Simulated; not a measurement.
**ZrIr3 (I4/mmm): resistivity and electron-phonon coupling**

```
Ir3Zr
1.0
   -1.96919     1.96919     3.95621
    1.96919    -1.96919     3.95621
    1.96919     1.96919    -3.95621
Ir Zr
3 1
Cartesian
  0.00000   0.00000   3.95621
  0.00000   1.96919   1.97810
  1.96919   0.00000   1.97810
  0.00000   0.00000   0.00000
```

Level of theory: PBEsol, DFPT electron-phonon coupling, linearised Boltzmann equation (plane waves, PAW, scalar-relativistic). Geometry: relaxed with this functional, without spin-orbit coupling.

```json
{
  "resistivity at 300 K": "21 μΩ·cm",
  "resistivity at 77 K": "3.4 μΩ·cm",
  "electron mean free path at 300 K (weighted by the current that each state carries)": "5.1 (x), 5.1 (y), 4.6 (z) nm",
  "electron-phonon coupling λ": "0.50",
  "transport coupling λ_tr": "0.51 (x), 0.51 (y), 0.49 (z)",
  "logarithmic_mean_phonon_energy": "14.7 meV",
  "density of states at the Fermi level": "1.55 states/(eV·spin·cell)",
  "Hall coefficient at 300 K": "24 ×10⁻¹¹ m³/C"
}
```

A metal at this level (no band gap). Only scattering by harmonic phonons is included (no impurities, grain boundaries, electron-electron scattering or thermal expansion). Spin-orbit coupling is left out, which matters with elements this heavy. Halving the electron mesh (20x20x20) moves the resistivity by up to 10 % at 300 K, the mean free path by up to 4 %, the coupling by up to 4 %. Smearing 0.20 eV; phonons on a 5x5x5 q mesh, which this run doesn't test and which matters most at low temperature.

Computed structure with no diffraction record at hand here (it may be known, metastable or hypothetical): ZrIr3 (I4/mmm).
